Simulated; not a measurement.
# AlP, thickness series

Base system: AlP in the zinc blende structure (space group F-43m, No. 216; a = 5.5078 Å). Axes: x, y, z lie along the cube axes.

Free-standing slabs (2 atom(s) a layer) normal to [110] with 15 Å of vacuum; in-plane cell held at bulk.

Method: DFT with PBE, PAW potentials and a 420 eV plane-wave cutoff, scalar-relativistic without spin-orbit coupling.

Only one of these has a direct gap. Which?
A. 1 layer
B. 3 layers
C. 4 layers
D. 2 layers
E. 5 layers

A, 1 layer. Computed: 1 layer: direct at U; 5 layers: indirect, Γ → X; 4 layers: indirect, Γ → k = (0.444, 0, 0) in the run's primitive reciprocal basis; 2 layers: indirect, Z–U (30 % along) → Γ–X (90 % along); 3 layers: indirect, Z → X

Stability against distortions was not tested. k-point labels follow each cell's own Brillouin zone.
